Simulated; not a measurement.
## In on the Si site (In_Si) in alpha quartz

Method: PBE, PAW (plane waves to 420 eV). A supercell of 243 sites (3×3×3 repeats of a cell of 9 atoms) was used; the energies come from a Γ-point sampling of its zone. Site at the start: the Si site. Charged cells carry a point-charge image correction with potential alignment at far atoms. Dielectric constants: PBE linear response of the host. Host gap at this level: 5.68 eV. A cell of this size leaves errors of a few tenths of an eV. PBE underestimates the host's gap, which shifts levels and can delocalise carriers. Spin–orbit coupling is left out. Each state is the lowest found from its start.

Formation energies E_f are given with the Fermi level at the valence-band maximum. Chemical conditions: O-rich (Δμ(Si) = -8.33 eV, Δμ(In) = -3.89 eV, bounded by bixbyite In2O3; only phases computed here count, gases as isolated molecules at 0 K). Reference phases: In: tetragonal indium, Si: silicon.

Charges with a result: +1, 0, −1. Others weren't obtained, and one of them could lie lower, also by skipping a charge.

```
charge         moment (μB)  point group  largest move off a lattice site (Å)  image correction with alignment (eV)  E_f, O-rich (eV)  above the lowest spin state (eV)
------  ------------------  -----------  -----------------------------------  ------------------------------------  ----------------  --------------------------------
+1†                    2.0            –                                 0.52                                  0.25                 –                              0.00
+1†     not spin-polarised            –                                 0.51                                  0.23                 –                              0.06
0†                     1.0            –                                 0.53                                  0.00              2.84                              0.00
−1      not spin-polarised           C2                                 0.55                                  0.22              3.54                              0.00
```

† Not settled in this cell, so no level is given: charge +1: a level filled in part, level within 0.1 eV of a band edge or past it; charge 0: a level filled in part.

Point groups are those of the whole cell at tolerances of 0.03 and 0.1 Å ("near" where only the looser one holds); none is given for unsettled states.

Flagged in the runs: a host whose relaxation on this sampling wasn't shown to rest, a strain field that reaches the edge of the cell, zone-centre sampling.

All states together cost very roughly 4 core-hours.
